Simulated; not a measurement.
Consider this model of amorphous Al$_{28}$O$_{43}$Na$_{2}$.

```
CELL_PARAMETERS angstrom
      9.45567     0.01923    -0.06191
      0.01923     9.12724    -0.08908
     -0.06191    -0.08908     9.33896
ATOMIC_POSITIONS crystal
  Al 0.37710 0.06940 0.01363
  Al 0.13414 0.84669 0.45293
  Al 0.68233 0.63396 0.99930
  Al 0.88523 0.37304 0.93572
  Al 0.85462 0.11776 0.17626
  Al 0.85186 0.30771 0.48940
  Al 0.19638 0.30549 0.50726
  Al 0.83011 0.45886 0.22329
  Al 0.05751 0.10909 0.67434
  Al 0.26531 0.81380 0.91685
  Al 0.96659 0.78146 0.14264
  Al 0.36812 0.28464 0.74566
  Al 0.43432 0.42583 0.00461
  Al 0.05906 0.58320 0.36332
  Al 0.50528 0.59027 0.25153
  Al 0.84579 0.93666 0.46294
  Al 0.26272 0.33088 0.21130
  Al 0.74715 0.59803 0.47810
  Al 0.77633 0.08552 0.86798
  Al 0.46270 0.80419 0.44807
  Al 0.61410 0.08001 0.60035
  Al 0.13670 0.56375 0.94110
  Al 0.63019 0.38092 0.73513
  Al 0.55759 0.81598 0.78755
  Al 0.08225 0.09137 0.01101
  Al 0.38686 0.05035 0.33241
  Al 0.64450 0.91812 0.17186
  Al 0.31531 0.61540 0.62081
  O  0.98810 0.49823 0.85127
  O  0.24251 0.65803 0.80412
  O  0.96269 0.06534 0.83096
  O  0.91031 0.50610 0.44382
  O  0.65490 0.98180 0.75735
  O  0.97872 0.56972 0.17934
  O  0.54650 0.78603 0.27570
  O  0.77505 0.98829 0.29791
  O  0.68477 0.67880 0.81928
  O  0.72240 0.06156 0.04344
  O  0.42271 0.22978 0.92467
  O  0.76321 0.77962 0.53314
  O  0.43977 0.77425 0.64228
  O  0.44303 0.39626 0.20205
  O  0.71206 0.43533 0.57861
  O  0.48216 0.03913 0.17237
  O  0.75619 0.46007 0.04317
  O  0.99987 0.78489 0.33557
  O  0.24299 0.44021 0.03254
  O  0.68018 0.53817 0.30938
  O  0.78560 0.12102 0.54420
  O  0.23578 0.16267 0.67182
  O  0.16128 0.42139 0.34680
  O  0.29280 0.42289 0.62588
  O  0.02092 0.95801 0.55480
  O  0.50760 0.60607 0.05803
  O  0.95937 0.24336 0.05125
  O  0.31295 0.21456 0.38537
  O  0.01912 0.26353 0.56194
  O  0.99084 0.98046 0.13064
  O  0.12363 0.74251 0.02731
  O  0.52582 0.23927 0.64731
  O  0.23102 0.15714 0.12443
  O  0.29180 0.89145 0.37780
  O  0.42950 0.60630 0.43412
  O  0.44721 0.87552 0.93392
  O  0.15765 0.67057 0.52110
  O  0.21763 0.99792 0.91256
  O  0.51643 0.99668 0.46719
  O  0.76242 0.27646 0.82216
  O  0.77481 0.77445 0.09302
  O  0.83270 0.27717 0.29616
  O  0.48316 0.45719 0.81791
  Na 0.91939 0.70875 0.73163
  Na 0.51037 0.35728 0.43103
```

Methods: PBE, scalar-relativistic without spin-orbit coupling; r2SCAN, scalar-relativistic without spin-orbit coupling; HSE06, scalar-relativistic without spin-orbit coupling. Neutral PBE cell, which sets geometry, pressure and energy: sampling: a 2×2×2 Γ-centred mesh; Fermi-Dirac width 0.02 eV; no spin polarisation. Exact exchange is cut at the faces of this 9 Å cell, which leaves hybrid gaps a finite-size error.

Preparation: random packing, a CHGNet melt and quench, and a DFT relaxation. O atoms were pushed apart during the dynamics, to hinder bonds among them. The hot cell started wider than the set density and was brought back towards it in steps. It is the lowest in DFT energy of 2 quenches. It is a model cell: composition and starting density were chosen by hand, and all elements were melted together. No dispersion term was used. Cooling ran many orders faster than in experiment, which tends to leave more defects and strain. One small periodic cell is one sample of the glass; other quenches scatter about these values. The volume was held where the preparation left it and the shape relaxed.

Q: Give the pressure and the spacing of the highest filled and lowest empty levels.

A: 
The pressure on a 2×2×2 Γ-centred mesh is 5.44 GPa. The largest force and stress component on that mesh (the relaxation ran on the zone centre alone) is 0.03 eV/Å and 5.4 GPa and the level gap on a 2×2×2 Γ-centred mesh (PBE) is 3.68 eV. The level gap at the zone centre (PBE) is 3.68 eV, the level gap at the zone centre (r2SCAN) is 4.27 eV and the level gap at the zone centre (HSE06) comes out as 5.37 eV. The distance between the nearest levels spread over more than a fifth of the atoms or a third of the atoms of their main element (six at least) (PBE, zone centre) is 3.87 eV.

Q: At PBE and the zone centre, how localised are the states just below and above the Fermi level (participation number: the atoms over which a state spreads)?

A: The highest filled state is spread over 5.1 atoms' worth, largest on O35, with weights by element (charge in smoothed Voronoi cells) O 0.96, Al 0.04, Na 0.00. The lowest empty state is spread over 62.0 atoms' worth, largest on Na72, with weights by element (charge in smoothed Voronoi cells) O 0.58, Al 0.36, Na 0.06.

At PBE the levels at the filled edge of the gap are localised (band-tail or defect states).

Cut-offs for bonds: Al-Al 2.66 Å, Al-O 2.40 Å, Al-Na 3.16 Å, O-O 1.58 Å, O-Na 2.78 Å, Na-Na 3.65 Å. Two cations that share two anions don't count as bonded, nor two that share one unless they lie closer than Al-Al 2.59 Å, Al-Na 3.07 Å, Na-Na 3.55 Å.

Added carriers, by the program with PBE, scalar-relativistic without spin-orbit coupling on the zone centre alone. Charged cells keep the cell fixed and stand in a uniform background, with no image correction, at a width of 0.01 eV; where the count is odd the moment is locked at 1 μB, unless the neutral cell bore moments. Each starts from the undistorted neutral geometry alone. PBE's self-interaction favours spread-out carriers, so it can miss traps that a hybrid finds.

Q: What happens at PBE when the cell takes an extra electron and the atoms relax?

A: Relaxation lowers the charged cell by 0.02 eV. The largest moves are Na72 0.04 Å, O50 0.02 Å, Al19 0.02 Å, Al9 0.01 Å. The level that holds the added charge spreads over 60.9 atoms' worth, most on Na72 (weight 0.05): a carrier spread over the cell. No bond crosses its cut-off with a change of over 0.15 Å (metal-metal contacts aside). Made neutral again at that geometry, the cell lies +0.02 eV from the neutral start.

Q: What happens at PBE when the cell takes a hole and the atoms relax?

A: Relaxation lowers the charged cell by 0.11 eV. The largest moves are O71 0.06 Å, Na73 0.06 Å, Al1 0.05 Å, O44 0.04 Å. The level that was emptied spreads over 13.5 atoms' worth, most on O35 (weight 0.17): a partly localised carrier. No bond crosses its cut-off with a change of over 0.15 Å (metal-metal contacts aside). Made neutral again at that geometry, the cell lies +0.15 eV from the neutral start.
